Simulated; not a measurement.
**ZnGeP2, pressure series**

Consider ZnGeP₂ in the chalcopyrite structure (space group I-42d, No. 122; a = 5.447 Å, c = 10.730 Å).

Cell and atoms are relaxed at each pressure.

Level of theory: r2SCAN/PAW, without spin-orbit coupling.

```json
[
 {"P (GPa)": "-1.99", "V (Å³/atom)": "20.399"},
 {"P (GPa)": "-0.99", "V (Å³/atom)": "20.138"},
 {"P (GPa)": "0.90", "V (Å³/atom)": "19.690"},
 {"P (GPa)": "2.11", "V (Å³/atom)": "19.431"},
 {"P (GPa)": "4.50", "V (Å³/atom)": "18.966"},
 {"P (GPa)": "9.00", "V (Å³/atom)": "18.226"},
 {"P (GPa)": "15.00", "V (Å³/atom)": "17.429"},
 {"P (GPa)": "22.50", "V (Å³/atom)": "16.634"},
 {"P (GPa)": "29.99", "V (Å³/atom)": "15.986"}
]
```

A third-order Birch–Murnaghan fit to these points gives V₀ = 19.90 Å³/atom, B₀ = 85 GPa and B₀′ = 4.4. At pressure 30 GPa the volume is 80.3 % of V₀.

Between the base and pressure 9 GPa the gap moves from 1.43 eV to 1.29 eV, a mean slope of -16 meV/GPa.

Load acts through the strain it causes; cell and atoms are relaxed under it. Stability against distortions was not tested. Competing high-pressure phases were not computed.
